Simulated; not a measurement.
Base system: LiNbO₂ (space group P6_3/mmc, No. 194; a = 2.8921 Å, c = 10.3926 Å).

The change: every lattice vector is stretched by 1.16 %, atoms relaxed at fixed cell.

Levels (PAW): PBEsol (420 eV, no SOC); r2SCAN (500 eV, no spin-orbit coupling); HSE06 (420 eV, no spin-orbit coupling).

One geometry, relaxed with PBEsol, under each level:

| level | band gap | lowest conduction level above the VBM at special points | pressure |
|---|---|---|---|
| PBEsol | 1.61 eV | Γ 1.61 eV; A 1.65 eV; K 1.90 eV; H 1.91 eV | -5.58 GPa |
| r2SCAN | 1.81 eV | Γ 1.81 eV; A 1.85 eV; K 2.07 eV; H 2.07 eV | -2.87 GPa |
| HSE06 | 2.37 eV | Γ 2.37 eV; A 2.41 eV; K 2.56 eV | – |

Single points use the geometry relaxed with PBEsol. Their cutoffs differ, which shifts pressures a little. The cells carry an imposed strain or load. Stability against distortions was not tested.
